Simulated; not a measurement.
Consider a periodic stack without vacuum, hcp Ru (1 0 0) on Si0.75Ge0.25, ordered (0 0 1), B on 3 of 6 substrate sites at each interface (film strained to the substrate, started from cuts of the bulks and a machine-learned relaxation; slabs Ge14Si46B6 and Ru64, which can lie off the formulas): substrate slab Ge14Si46B6, film Ru64, surface cells [[0, -1], [3, -1]] and [[2, 0], [2, 4]], film strained by -3.3 and +1.6 %, outermost planes GeSi/GeSi and Ru/Ru as cut, which need not be the usual terminations and can put a slab off its formula. Its start:

```xyz
130
Lattice="5.5326 0.0000 -0.0681 5.5326 16.5983 -0.2339 0.0678 3.8654 23.0227" Properties=species:S:1:pos:R:3 pbc="T T T"
Ge     5.2203    16.1791     2.7790
Ge     5.3316     5.0226     2.6658
Ge     5.3643    10.5230     2.8176
Si     2.5849     2.4302     3.0543
Si     2.3718     7.8938     2.3800
Si     8.0646    13.3351     2.6820
B      8.4454    16.2315     0.6952
B      3.5249     5.6462     0.7564
Ge     8.7743    10.8528     1.0079
Si     5.6915     2.3653     0.5371
B      6.4799     7.9083     0.7037
Si     6.6965    15.0523     0.2197
Si     1.4641     0.7865     1.8833
Si     7.0264     5.9584     1.0596
Si     5.8421    11.3781     0.5863
Si     3.5086     3.5683     1.2405
Si     4.4942     8.4573     1.4935
Si     9.4698    14.5001     1.1217
Ge     5.4121    16.1953     8.2439
Ge     5.4326     5.1559     8.3453
Ge     5.4143    10.6763     8.1626
Si     2.6325     2.4392     8.4360
Si     2.6678     7.8791     8.1640
Si     8.1857    13.4093     8.1525
Si     3.9600     1.0632     4.3744
Si     3.8999     6.5416     3.9370
Si     3.9982    12.0697     4.1009
Si     1.1267     3.7376     4.3047
Si     6.8242     9.1041     4.0429
Si     6.7275    14.7290     4.0289
Ge     8.1022    16.1863     5.4393
Ge     2.6328     5.1625     5.5203
Ge     8.1609    10.6212     5.3756
Si     5.3723     2.3943     5.6940
Si     5.3519     7.8221     5.3743
Si     5.3819    13.4269     5.4563
Si     1.2487     1.0383     7.1003
Si     6.7342     6.5243     6.8162
Si     6.7964    12.0622     6.7741
Si     3.9791     3.7703     7.0059
Si     4.0484     9.2157     6.7864
Si     9.5455    14.7837     6.7814
B      5.6734    16.5390    13.3797
B      5.1037     5.7264    13.0515
Ge     3.8436    12.7283    13.0425
Si     1.2544     4.2571    13.5092
B      2.5227     8.4069    13.6331
Si     6.7247    12.9906    13.2042
Si     9.6318    17.7400     9.5179
Si     4.0496     6.6481     9.6305
Si     4.0690    12.1229     9.6121
Si     1.2980     3.7800     9.8645
Si     6.8748     9.2596     9.4614
Si     6.8297    14.7221     9.5663
Ge     8.2326    16.2558    10.7591
Ge     2.6810     5.3589    11.1545
Ge     8.3643    10.5141    10.8944
Si     5.4559     2.4433    11.1739
Si     5.4459     8.0789    10.8906
Si     5.4735    13.4522    11.0037
Si     7.7358    17.0466    12.9886
Si     6.7847     6.8978    12.3793
Si     6.1631    11.0895    11.7881
Si     4.1016     3.8620    12.5614
Si     4.3388     9.1973    12.6397
Si     9.8632    15.2603    12.3069
Ru     5.6689    18.6462    13.3328
Ru     8.3760    19.1348    13.8313
Ru     3.2877     6.4466    13.7412
Ru     2.5358    10.6671    13.4649
Ru     6.0715     6.7234    14.6463
Ru     5.4213    10.9117    14.0097
Ru     5.5547    14.6698    14.4144
Ru     8.2317    14.7205    14.0022
Ru     4.8318     4.3864    14.8190
Ru     2.2735     4.7558    15.5551
Ru     7.1972     8.9699    15.3972
Ru     7.0233    12.5014    15.5015
Ru     4.2278     8.7302    15.0087
Ru     4.0485    12.7523    15.4385
Ru     9.6153    16.9235    14.7106
Ru     6.8564    16.9161    15.2125
Ru     9.6468    18.9562    16.2089
Ru     6.9794    19.1448    16.4051
Ru     1.5760     6.6829    17.2114
Ru     6.9451    10.7406    17.2990
Ru     4.0588     6.6139    16.4359
Ru     4.1398    10.6993    16.7409
Ru     4.1679    15.0154    16.7262
Ru     7.0342    14.7852    16.7508
Ru     3.1415     4.4990    17.9365
Ru     5.6626     4.6164    17.2585
Ru     5.5372     8.6223    17.5193
Ru     5.5364    12.9059    17.7375
Ru     3.0314     8.6844    17.8703
Ru     8.4599    12.8294    17.8623
Ru     8.3722    17.0734    17.4755
Ru     5.6334    16.9749    17.5810
Ru     8.0673    19.0201    19.0383
Ru     5.2451    19.1939    18.5865
Ru     5.1272     6.5122    19.0089
Ru     5.2330    10.7730    19.2995
Ru     2.7164     6.6431    19.5651
Ru     2.7072    10.7366    19.6464
Ru     8.2235    15.0523    19.0854
Ru     5.4160    14.9767    19.2167
Ru     1.2270     4.6005    19.7985
Ru     4.0498     4.3726    20.4533
Ru     4.2547     8.6486    20.4059
Ru     4.0573    12.9433    20.3258
Ru     6.7695     8.7178    19.8014
Ru     6.8392    12.8194    20.0658
Ru     6.7804    17.1186    20.1304
Ru     9.6752    17.1569    19.9328
Ru     5.8811    19.3176    21.0856
Ru     8.7113    18.9287    21.7471
Ru     3.8147     6.3383    22.0752
Ru     3.9858    10.7510    22.1156
Ru     0.7314     6.6358    21.3556
Ru     6.5465    10.7485    21.7637
Ru     6.8952    14.9636    21.4648
Ru     3.9083    15.1473    21.6247
Ru     4.9036     3.9847    23.4708
Ru     1.9515     4.6165    22.5089
Ru     2.4600     8.5021    22.3194
Ru     8.1576    12.7737    22.8246
Ru     5.3390     8.5727    23.0396
Ru     5.4199    13.1026    22.5222
Ru     5.1855    17.2017    22.5835
Ru     7.8407    16.7601    23.3498
```

The start was prepared with a machine-learned potential, and the result is one local minimum, with the in-plane cell held and forces under 0.04 eV/Å; the film can end far from its bulk form.

Calculation: PBE (plane waves to 420 eV, PAW). Scalar-relativistic, without spin–orbit coupling; the runs are not spin-polarised; PBE gaps are too small against experiment. Its k-point mesh 5×2×1, Fermi–Dirac width 0.05 eV.

Task: Predict the relaxed interface.

Result: The interface area is 91.8 Å² and the period comes out as 23.14 Å. The height gap between the outermost atoms of the two slabs at the two interfaces is -0.05 and -0.36 Å (negative where the slabs interlock) and the Ru–Si contacts across the interfaces within 1.22 times the sum of covalent radii is 62, mean 2.53 Å. The B–Ru contacts across the interfaces within 1.22 times the sum of covalent radii is 20, mean 2.15 Å and the Ge–Ru contacts across the interfaces within 1.22 times the sum of covalent radii is 12, mean 2.62 Å.
